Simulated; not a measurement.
# bcc V (1 1 0) on zinc-blende InP (1 1 0) (film strained to the substrate, started from cuts of the bulks and a machine-learned relaxation; slabs In8P8 and V20)

A periodic stack without vacuum, bcc V (1 1 0) on zinc-blende InP (1 1 0) (film strained to the substrate, started from cuts of the bulks and a machine-learned relaxation; slabs In8P8 and V20): substrate slab In8P8, film V20, surface cells [[0, -1], [1, -1]] and [[0, -1], [4, 1]], film strained by -0.6 and -0.6 %, outermost planes InP/InP and V/V as cut; the InP slab keeps its 1:1 formula.

The start was prepared with a machine-learned potential, and the result is one local minimum, with the in-plane cell held and forces under 0.04 eV/Å; the film can end far from its bulk form.

The numbers are results of PBE (plane waves to 420 eV, PAW), not measurements. No spin–orbit coupling; the runs are not spin-polarised; PBE gaps are too small against experiment. Its k-point mesh 9×5×1, Fermi–Dirac width 0.05 eV.

- interface area = 25.1 Å²
- period = 27.78 Å
- heights between the nearest atoms of the two slabs at the two interfaces = 1.59 and 1.58 Å
- In–V contacts across the interfaces within 1.22 times the sum of covalent radii = 12, mean 3.16 Å
- P–V contacts across the interfaces within 1.22 times the sum of covalent radii = 8, mean 2.50 Å
- estimate of the barrier = withheld, since the Fermi level falls at or inside a band of the host, which a slab this thin can't settle

```
In2V5P2
1.0
    4.21428    -0.00036    -0.02649
    4.21398     5.95822    -0.17825
    0.17353    -0.72266    27.80779
In P V
8 8 20
Cartesian
  3.16778  -0.19397   3.11612
  5.25966   3.17554   0.87294
  3.19400  -0.12241   7.36575
  5.28827   2.79279   5.25011
  3.22082  -0.02631  11.55930
  5.31473   2.91247   9.44356
  3.24613   0.54878  15.90003
  5.34282   3.05970  13.69464
  3.15495   0.63814   0.63656
  5.27556   4.26579   3.14547
  3.18075   1.31972   5.21983
  5.30132   4.35224   7.29703
  3.20731   1.42597   9.43592
  5.32831   4.46186  11.51444
  3.23467   1.55157  13.58806
  5.35994   4.03555  16.12381
  7.47820   4.11492  17.69627
  1.15928  -0.25867  18.02461
  3.26998   1.16619  18.41542
  5.37513   2.55490  17.94982
  5.38771   4.22560  20.00420
  3.27861  -0.28602  20.24253
  5.38785   1.26358  20.20154
  3.28123   2.80077  20.13277
  7.50646   4.31834  22.18278
  1.18712  -0.15447  22.39193
  3.29428   1.32927  22.31833
  5.39860   2.82887  22.22925
  5.41396   4.41753  24.30221
  3.30676  -0.10193  24.56422
  5.41180   1.32419  24.43700
  3.30685   2.86659  24.36419
  7.53377   4.29602  26.52076
  1.21277  -0.09163  26.87413
  3.31794   1.48765  26.64763
  5.42287   2.90748  26.13511
```
